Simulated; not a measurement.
## EuO: pressure 1.5 GPa

The reference is EuO in the rock salt structure (space group Fm-3m, No. 225; a = 5.0469 Å; ferromagnetic).

Perturbation: cell and atoms relaxed at a pressure of 1.5 GPa.

The values are results of r2SCAN, spin-orbit coupling left out, not measurements. Settings: 16×16×16 k-points, 0.05 eV Fermi–Dirac smearing.

The volume per atom shrinks by 0.22 Å³ (16.07 Å³ → 15.85 Å³) and the density increases by 0.12 g/cm³ to 8.80 g/cm³. The lattice parameter a shrinks by 0.023 Å to 5.024 Å and the shortest interatomic distance drops by 0.0116 Å (2.523 Å → 2.512 Å). The enthalpy H = E + PV relative to the base's energy amounts to +0.15 eV/atom and the band gap remains zero. The magnetic state remains ferromagnetic.

Cost of the whole job for the changed cell (relaxation, final SCF and bands): around 2.2 core-minutes (rough).

Other magnetic orders, which the real material may have, were not ruled out. The state of the 4f shell was not checked for lower solutions. Load acts through the strain it causes; cell and atoms are relaxed under it. No phonon test of stability was made. No Hubbard U is applied, and correlation can decide whether such a compound is a metal.
